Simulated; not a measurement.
**A computed series for ZnNi: response to strain**

The reference is ZnNi in the CsCl type structure (space group Pm-3m, No. 221; a = 2.842 Å; not spin-polarised; relaxed with 0.1 eV smearing). Axes: x, y, z lie along the cube axes.

Strains are applied to the cell and any free atomic positions relax; under biaxial strain the out-of-plane vector relaxes too.

Method: PBEsol (PAW, no spin-orbit coupling).

Candidates:
(a) biaxial strain −0.52 %, plane normal [111], relaxed out of plane
(b) uniaxial strain ε_zz = −2.69 %
(c) isotropic strain +0.74 %
(d) biaxial strain +1.97 %, plane normal [110], relaxed out of plane

Notes on the quantities. energy relative to the base: free energy F.

**Question.** Order them by energy relative to the base, highest first.

**Answer.** (d) biaxial strain +1.97 %, plane normal [110], relaxed out of plane (+8.1 meV/atom), (b) uniaxial strain ε_zz = −2.69 % (+4.4 meV/atom), (c) isotropic strain +0.74 % (+2.9 meV/atom), (a) biaxial strain −0.52 %, plane normal [111], relaxed out of plane (+0.7 meV/atom)

Stability against distortions was not tested. Starting moments died away, wholly or in part, for the base; another magnetic solution may exist. All final runs are without spin polarisation.
